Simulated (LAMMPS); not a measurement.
Symmetric tilt boundaries about [001] in TlBr (CsCl type) at 0 K, each the lowest of many starting structures.

All values are model results, not measurements: classical force field (static), pair style polymorphic, file TlBr_msw.poly, run in LAMMPS.

Order these cases (rotation (°): 73.7; 36.9; 28.1; 22.6; 53.1) by energy, lowest first.

22.6 (0.347 J/m²), 73.7 (0.385 J/m²), 28.1 (0.414 J/m²), 36.9 (0.473 J/m²), 53.1 (0.648 J/m²)

Caution: for some boundaries under three starts reached the lowest energy, so a lower structure may have been missed.
